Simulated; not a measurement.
Starting geometry of a relaxation of a model of amorphous Hf23O46 on rock-salt TiN (111), as a machine-learned potential (CHGNet) left it. It is a model cell: composition and starting density were chosen by hand.

```xyz
141
Lattice="9.0090 0.0000 0.0000 0.0000 10.4027 0.0000 0.0000 0.0000 18.4355" Properties=species:S:1:pos:R:3 pbc="T T T"
N      1.4367     0.9243     0.3329
N      8.9955     3.6314     0.3478
N      1.5159     6.1220     0.1125
N      0.1050     8.8295     0.2595
N      4.6555     0.8048     0.1681
N      3.0162     3.5401     0.4455
N      4.5296     5.9732     0.1880
N      2.9848     8.7015     0.2341
N      7.5102     0.9426     0.2782
N      6.0310     3.4222     0.4082
N      7.4749     6.1575     0.3000
N      5.8180     8.5649     0.2882
N      8.9993     0.0530     2.7615
N      1.5266     2.6462     2.7417
N      0.0109     5.2795     2.7746
N      1.5323     7.8487     2.7540
N      3.0273     0.0704     2.7743
N      4.5066     2.5999     2.7933
N      3.0244     5.2633     2.7700
N      4.4980     7.8384     2.8246
N      6.0489     0.0020     2.8270
N      7.5339     2.6356     2.8134
N      6.0202     5.2385     2.8205
N      7.5235     7.8721     2.7856
N      1.5293     4.3725     5.2547
N      0.0411     1.7707     5.2854
N      1.5230     9.6470     5.2546
N      8.9992     6.9634     5.2504
N      4.5149     4.3714     5.2367
N      3.0268     1.7669     5.2707
N      4.5293     9.6032     5.3437
N      3.0338     6.9818     5.2421
N      7.5409     4.3746     5.2627
N      6.0565     1.7465     5.2915
N      7.5579     9.6132     5.3637
N      6.0414     7.0060     5.2996
Ti     0.0145     1.8408     1.5249
Ti     1.5152     4.3699     1.5419
Ti     9.0048     7.0475     1.5836
Ti     1.5308     9.6229     1.5634
Ti     2.9973     1.7586     1.3965
Ti     4.5609     4.3326     1.5874
Ti     3.0576     6.9512     1.5170
Ti     4.5390     9.5607     1.6984
Ti     6.0350     1.7274     1.7033
Ti     7.4847     4.3473     1.5603
Ti     6.0071     6.9910     1.7068
Ti     7.4929     9.5562     1.5094
Ti     1.5219     0.9401     3.9888
Ti     0.0275     3.5188     3.9977
Ti     1.5221     6.1122     3.9759
Ti     0.0080     8.7438     3.9967
Ti     4.5147     0.8987     4.0602
Ti     3.0159     3.4965     3.9760
Ti     4.5137     6.1175     4.0369
Ti     3.0216     8.7281     4.0129
Ti     7.5563     0.8930     4.0498
Ti     6.0390     3.4949     4.0306
Ti     7.5268     6.1174     4.0292
Ti     6.0364     8.7240     4.1067
Ti     0.0430     0.0561     6.5236
Ti     1.5190     2.6471     6.4139
Ti     0.0167     5.1934     6.4077
Ti     1.5033     7.9081     6.2341
Ti     3.0237     0.0339     6.4942
Ti     4.6047     2.6635     6.3865
Ti     3.0428     5.2228     6.4309
Ti     4.5312     7.8788     6.5613
Ti     6.0331     0.0810     6.5699
Ti     7.5463     2.6447     6.4631
Ti     5.9922     5.2501     6.4497
Ti     7.5556     7.9141     6.5123
Hf     8.2986     2.1586    14.6868
Hf     6.0402    10.0866    14.7460
Hf     1.2990     5.1152    14.0670
Hf     8.6218     2.2416     9.4615
Hf     5.9710     2.0725    17.3614
Hf     5.0704     2.2811    11.9458
Hf     7.4899     5.7964     9.6885
Hf     1.5816     7.8932    17.3517
Hf     8.8837     5.2553    17.5425
Hf     1.8662     1.0500    11.8354
Hf     8.9820     0.2176    17.4643
Hf     2.9268     2.0389    15.2918
Hf     3.2359     2.1319     9.1086
Hf     8.4918     7.6019    14.7655
Hf     5.9245     7.7230    12.3065
Hf     2.9271     8.2989    13.7605
Hf     4.3642     9.5275    17.3759
Hf     3.8761     5.3308    11.3933
Hf     3.4666     4.7178    17.2881
Hf     1.6088     7.3980     9.0564
Hf     7.6772     0.2266    11.9161
Hf     5.9961     6.8551    17.3569
Hf     6.3410     4.8752    14.5864
O      1.0871     7.1752    13.5754
O      3.7323     1.0402    10.8865
O      6.7152     9.0849    11.1640
O      5.3686     4.0600    12.9982
O      3.2876     1.9269    13.3348
O      2.9398     6.4839    10.1503
O      0.1698     0.4571    10.6355
O      4.9494     5.5855    15.8777
O      7.7628     1.1063     7.8948
O      7.6403     9.1929    13.6925
O      0.9675     1.5436    15.7644
O      4.4757     1.0735     7.7904
O      6.0717     3.5456     7.5014
O      8.5451     4.1296    14.0228
O      1.5478     2.4844    10.2325
O      2.9614     8.4774    15.7776
O      6.7473     1.7048    10.9004
O      4.3126     3.5224    10.5027
O      6.0232     8.7286     7.5442
O      0.1782     1.4028    13.0572
O      1.7709     1.1014     7.8333
O      6.8164     3.2615    15.7113
O      0.0038     6.9021    10.1482
O      2.3162     4.7253    12.4873
O      0.1701     8.5936     7.6601
O      7.3696     0.7710    15.9982
O      7.4935     6.1645    15.9946
O      1.4844     6.0765     7.6167
O      4.8331     9.1569    13.4121
O      7.4732     6.0708     7.7285
O      0.1703     8.9542    16.0618
O      8.0219     4.0134    10.1751
O      0.9592     6.2964    15.9132
O      2.8821     8.5668     7.6923
O      7.0483     6.5810    13.5312
O      2.3510     4.0190    15.3669
O      5.8825     8.5643    16.0710
O      3.0842     3.5583     7.6923
O      2.1067     9.6606    12.6517
O      4.0488     6.8555    12.8367
O      6.5045     1.3121    13.4671
O      4.5265     6.1143     7.4714
O      4.2554     2.9330    16.5517
O      5.8536     6.2394    10.8666
O      0.0633     3.3706     7.7261
O      4.4124     0.5409    15.6911
```

Computed with PBE, scalar-relativistic without spin-orbit coupling (plane waves to 420 eV, PAW). Sampling: a 2×2×1 Γ-centred mesh; Fermi-Dirac width 0.1 eV; no spin polarisation. The cell may change along c alone.

Cut-offs for bonds: N-N 1.70 Å, N-Ti 2.44 Å, N-Hf 2.62 Å, N-O 1.64 Å, Ti-Ti 3.12 Å, Ti-Hf 3.23 Å, Ti-O 2.38 Å, Hf-Hf 3.34 Å, Hf-O 2.68 Å, O-O 1.58 Å. Two cations that share two anions don't count as bonded, nor two that share one unless they lie closer than Ti-Ti 3.04 Å, Ti-Hf 3.15 Å, Hf-Hf 3.25 Å.

**Question.** What does the relaxation do?

**Answer.** The energy falls by 12 meV/atom in 12 steps, and the largest force component goes from 1.24 to 0.015 eV/Å. The run converged. The volume changes by -2.1 %, to 1691.6 Å³ (the energy change holds a step of up to some meV/atom where a fresh plane-wave basis is taken at the new cell). Stress components of up to 1.8 GPa stay. Mean coordination at one set of cut-offs (metal atoms count anions alone where O, N, F or Cl are present; crystal and film together): N 5.56 to 5.58, Ti 5.94 to 6.00, Hf 5.65 to 5.74, O 3.13 to 3.20.

**Question.** How do the atoms move (Å, apart from the cell's own change and a common shift)?

**Answer.** 
```tsv
atom	dx	dy	dz
O105	-0.16	-0.07	-0.15
O138	0.05	0.19	-0.10
O117	0.14	0.13	0.10
O131	-0.15	0.04	0.15
O98	-0.10	-0.01	-0.18
Hf91	-0.08	0.18	0.03
O134	-0.06	-0.07	-0.16
O124	-0.09	0.10	-0.09
Hf92	-0.07	0.10	0.11
O101	-0.03	0.13	0.10
Hf93	-0.02	-0.08	-0.14
O141	0.04	0.11	0.08
O111	0.00	0.14	0.01
O102	0.01	-0.10	-0.10
O119	0.08	-0.11	-0.02
O100	-0.12	-0.01	0.06
O112	0.02	-0.02	-0.13
Hf84	-0.03	0.06	0.10
O104	-0.07	-0.06	-0.08
O137	0.02	-0.03	0.11
Hf77	-0.07	0.03	-0.08
O116	-0.07	-0.07	-0.05
N7	0.04	0.05	0.09
O118	-0.06	0.04	0.08
O103	-0.03	0.10	0.00
O126	-0.01	0.03	-0.10
O123	0.02	0.08	0.05
O113	0.02	0.00	-0.09
N3	0.07	-0.06	-0.03
O115	-0.04	-0.06	-0.05
Hf74	-0.06	0.05	-0.05
Ti39	0.04	-0.01	-0.08
O129	0.01	0.06	0.06
Ti64	0.03	-0.02	0.08
O114	0.03	-0.04	0.07
O136	-0.03	0.02	-0.08
O96	0.03	-0.03	-0.08
O108	-0.01	-0.04	0.07
Ti71	-0.01	-0.04	0.07
O121	-0.06	0.05	-0.02
Hf87	0.01	0.08	0.01
Ti67	0.04	0.01	0.07
Ti69	0.01	-0.04	0.07
O109	0.06	-0.02	-0.05
Hf79	-0.02	-0.01	0.07
N6	0.04	-0.02	-0.05
Ti45	0.03	-0.03	-0.06
O130	0.00	-0.05	-0.05
N8	0.02	0.00	0.07
Hf86	0.01	0.00	-0.07
Ti68	0.03	-0.04	0.05
Ti49	0.03	-0.05	0.04
N32	0.03	-0.02	0.06
O128	0.02	0.04	-0.05
N5	-0.02	0.02	0.06
O106	-0.05	0.04	0.02
Ti52	0.01	-0.04	0.05
Hf81	-0.01	-0.02	-0.06
O132	0.01	0.02	-0.06
Ti37	0.02	0.05	-0.03
Ti61	0.03	-0.01	0.05
O107	-0.01	-0.06	-0.02
N2	0.00	-0.05	-0.04
Hf95	-0.05	0.04	0.00
O135	0.04	0.00	0.05
O110	-0.03	-0.05	-0.02
Hf76	-0.05	-0.02	-0.02
Hf88	-0.02	0.02	-0.05
N36	0.01	-0.02	0.05
Ti41	-0.01	0.01	-0.06
O140	-0.01	0.03	-0.04
N11	0.01	-0.05	0.02
Ti38	0.02	0.01	-0.05
Ti47	0.01	-0.04	-0.04
Ti51	0.00	-0.02	0.05
Hf75	0.01	-0.02	-0.05
N1	0.03	-0.02	-0.04
N4	-0.04	-0.04	-0.01
Hf94	0.02	0.03	-0.04
Ti65	0.01	-0.03	0.04
N28	0.02	-0.01	0.05
O120	-0.01	0.05	0.02
Hf78	0.03	0.00	-0.04
Ti72	-0.01	-0.02	0.05
N31	0.02	-0.03	0.03
Ti63	0.02	0.00	0.04
Ti43	-0.03	-0.03	-0.02
Ti56	0.01	-0.03	0.04
O125	0.05	-0.02	0.00
Ti42	0.03	-0.04	0.00
Ti48	0.03	-0.02	-0.03
Ti58	0.02	0.01	0.04
Hf90	0.03	0.02	-0.02
N12	0.03	0.02	0.02
Hf80	-0.01	0.03	-0.02
Ti66	0.01	0.01	0.04
N9	0.01	-0.01	0.04
N20	0.03	-0.02	0.02
Hf82	-0.02	0.00	0.03
N29	0.02	0.00	0.04
Ti50	0.03	-0.01	0.03
O122	0.03	0.02	-0.02
O133	-0.02	-0.03	-0.03
O99	-0.03	-0.02	-0.02
N33	0.01	0.01	0.04
Ti57	0.01	-0.02	0.03
O139	-0.03	0.03	0.01
Ti55	0.01	-0.01	0.03
Hf85	0.00	-0.03	0.02
N24	0.01	-0.03	0.02
N30	0.02	0.00	0.03
O127	-0.02	-0.03	0.01
N27	0.01	-0.03	0.02
Ti44	-0.01	-0.02	-0.03
Hf73	-0.01	0.00	-0.03
N25	0.02	0.01	0.03
Ti54	0.01	0.01	0.03
Ti70	-0.03	0.02	0.00
Hf83	-0.01	-0.01	-0.03
Hf89	0.02	-0.02	-0.02
Ti59	0.03	-0.01	0.01
N14	0.03	-0.01	-0.01
N35	0.00	-0.02	0.03
N19	0.02	-0.02	0.00
N13	0.02	-0.02	0.00
N34	0.00	-0.02	0.02
Ti46	0.01	-0.03	0.00
N10	0.01	0.00	0.02
N23	0.02	-0.02	0.00
N22	0.02	-0.02	0.00
N15	0.01	-0.02	-0.01
N18	0.02	-0.01	-0.01
Ti60	0.01	0.01	0.02
N26	0.01	-0.01	0.01
O97	0.01	0.00	0.01
Ti53	0.01	-0.01	0.01
Ti62	0.02	0.00	0.00
N21	0.00	-0.01	0.01
N17	0.01	-0.01	0.00
N16	0.00	0.00	0.00
Ti40	0.00	0.00	0.00
```
